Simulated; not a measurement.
## A short convergence ladder for ZnSe (R3m, 2 atoms in the cell)

```xyz
2
Lattice="0.0000 2.8208 2.8208 2.8208 0.0000 2.8208 2.8208 2.8208 0.0000" Properties=species:S:1:pos:R:3 pbc="T T T"
Zn     0.0289     0.0289     0.0289
Se     1.4104     1.4104     1.4104
```

Base method: LDA (PW92), default PAW files made with PBE (plane waves).

Base settings: basis.ecutwfc = 420 eV; kpoints.mp_grid.grid = 8 8 8; hamiltonian.xc = lda; hamiltonian.pseudopotentials = {kind: paw} (the program's default PAW files); scf.occupations.method = fermi_dirac; scf.occupations.width = 0.01 eV.

**The width of Fermi-Dirac smearing**

The mesh stays at the base's, so the ladder's end is converged at best in this setting alone.

Only quantities that move along the ladder and can be compared are tabulated.

| scf.occupations.width | free energy less the last step's (meV/atom) | pressure (GPa) | largest difference of a force vector from the last step's (eV/Å) |
|---|---|---|---|
| 1 eV | -261.88 | 0.65 | 0.028 |
| 0.5 eV | -16.40 | -2.14 | 0.005 |
| 0.2 eV | -0.23 | -2.51 | 0.000 |
| 0.1 eV | -0.01 | -2.53 | 0.000 |
| 0.02 eV | 0.00 | -2.53 | 0.000 |

Widest scf.occupations.width that holds the forces within 0.02 eV/Å of the last step, with all finer ones: 0.5 eV; the step before is off by 0.028 eV/Å.

Widest scf.occupations.width that holds the pressure within 0.2 GPa of the last step, with all finer ones: 0.2 eV; the step before is off by 0.39 GPa.

Widest scf.occupations.width that holds the free energy within 2 meV/atom of the last step, with all finer ones: 0.2 eV; the step before is off by 16 meV/atom.

On the base run: the starting cell has typed, rounded lattice constants, without a prior relaxation at this level. Its lattice was rescaled by up to half a per cent. One atom was moved a little off its site on purpose. The program's pressure includes its estimate of the finite-basis (Pulay) stress.

Keys are those of the program.
